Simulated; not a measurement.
A stack in vacuum: 5 layers of PtTe2, started at parallel, no shift (PtTe2 octahedral (1T); facing atoms over hollows or bridges).

The numbers are results of PBE+D3(BJ) (plane waves to 420 eV, PAW), not measurements. Spin–orbit coupling is left out; with elements this heavy it can move edges by tenths of an eV. Its k-point mesh 12×12×1, Fermi–Dirac width 0.05 eV. A dipole correction is on. The atoms were relaxed with the in-plane cell held at 3.97 Å.

### Question
Predict its spacing.

### Answer
| Property | Result |
|---|---|
| gap between facing atomic planes | 2.43, 2.40, 2.40, 2.43 Å |
| step of the vacuum level across the stack (top less bottom) | 0.00 eV |
| bonding between the layers | van der Waals with a partly covalent share between facing Te atoms, in line with the short spacing |
| work functions of the lower and upper faces | 4.36 and 4.36 eV |
